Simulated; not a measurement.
A stack in vacuum: ZrSe2 (1×1) on InS (1×1), started at antiparallel, no shift (ZrSe2 octahedral (1T); the planes next to the gap being S below and Se above; facing atoms over hollows or bridges; InS a predicted or substrate-bound sheet, here free; layers strained to one cell).

Values marked by level come from PBE+D3(BJ) (plane waves to 420 eV, PAW); PBE (plane waves to 420 eV, PAW); r2SCAN (plane waves to 500 eV, PAW); PBE+D3(BJ) with spin-orbit coupling (plane waves to 420 eV, PAW); HSE06 (plane waves to 420 eV, PAW). Geometries and values that name no level are of the first. Values not marked SOC have no spin–orbit coupling; PBE gaps are too small against experiment. Its k-point mesh 9×9×1, Fermi–Dirac width 0.01 eV. HSE06 ran on meshes of its own (9×9×1); its edges and gaps are taken over the mesh and over extra points off it, mostly where PBE has its edges. A dipole correction is on.

Q: Predict its spacing, binding, gap and band alignment.

A: 
- gap between facing atomic planes: 2.93 Å
- step of the vacuum level across the stack (top less bottom): -0.07 eV
- in-plane strain of ZrSe2 against the same sheet relaxed alone: +3.2 %
- interaction energy of the frozen layers: -20.5 meV/Å²
- interaction energy without the D3 term at this geometry: +3.3 meV/Å²
- interaction energy at r2SCAN, without a dispersion term, at this geometry: -2.3 meV/Å²
- r2SCAN gap over the mesh and listed points off it: 1.07 eV
- spacing and interaction energy when relaxed at plain PBE (a flat surface, so the spacing is loose): 3.9 Å and -0.7 meV/Å²
- PBE gap over the mesh and listed points off it: 0.74 eV, indirect (lowest direct gap 1.19 eV)
- valence and conduction edges under the vacuum level of the lower face: 5.89 and 5.15 eV
- HSE06 gap at the same geometry: 1.43 eV
- PBE+SOC gap at the same geometry: 0.59 eV
- valence and conduction offsets, upper less lower, from the shift of the potential inside the sheets: +0.55 and -0.56 eV
- pair of offsets from the separate layers' vacuum levels: +0.60 and -0.50 eV
- alignment of the rigid sheets, which mixing between the layers can blur: type I (straddling)
